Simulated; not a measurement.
Consider a 20-atom cell of (Sr,Ba)TiO3 started in the perovskite structure, site fractions Sr 0.500, Ba 0.500, short-range order -0.33 in the first shell of the mixed sites (0 is random, a negative value favours unlike neighbours), space group P1 at the end. Its start:

```xyz
20
Lattice="4.0249 4.0208 -0.0001 -4.0524 4.0483 -0.0022 0.0021 -0.0024 7.9531" Properties=species:S:1:pos:R:3 pbc="T T T"
Sr     0.0896    -0.0992     0.0031
Sr     0.0898    -0.0996     3.9805
Ba     0.0287     3.9850    -0.0019
Ba     0.0293     3.9833     3.9726
Ti     2.0934     1.9231     2.0039
Ti     2.0908     1.9175     5.9795
Ti    -1.9324     1.9224     1.9824
Ti    -1.9346     1.9188     5.9612
O      1.9727     2.0391    -0.0279
O      1.9718     2.0393     3.9495
O     -2.0967     2.0828    -0.0189
O     -2.0920     2.0779     3.9541
O     -2.1063     4.1037     1.9690
O     -2.1015     4.0984     5.9430
O      1.9975     4.0829     1.9662
O      1.9981     4.0811     5.9462
O     -0.0752     2.0097     1.9668
O     -0.0740     2.0121     5.9459
O     -0.0935     6.1103     1.9689
O     -0.0927     6.1109     5.9444
```

Level of theory: PBE (plane waves to 420 eV, PAW). Scalar-relativistic, without spin–orbit coupling; the runs are not spin-polarised; PBE gaps are too small against experiment. Its k-point mesh 4×4×3, Fermi–Dirac width 0.01 eV.

**Question.** Predict the alloy's volume, bond lengths and gap.

**Answer.** The volume per atom comes out as 12.84 Å³, the O–Sr bonds is 2.822 Å on average, from 2.660 to 3.051 (24) and the Ba–O bonds is 2.847 Å on average, from 2.761 to 2.950 (24). The O–Ti bonds is 2.009 Å on average, from 1.858 to 2.184 (24) and the Sr–Ti bonds is 3.468 Å on average, from 3.450 to 3.505 (16). The cell stays a distorted perovskite, with each Ti off the centre of its six O, and the PBE gap over the mesh and listed points off it is 2.31 eV.
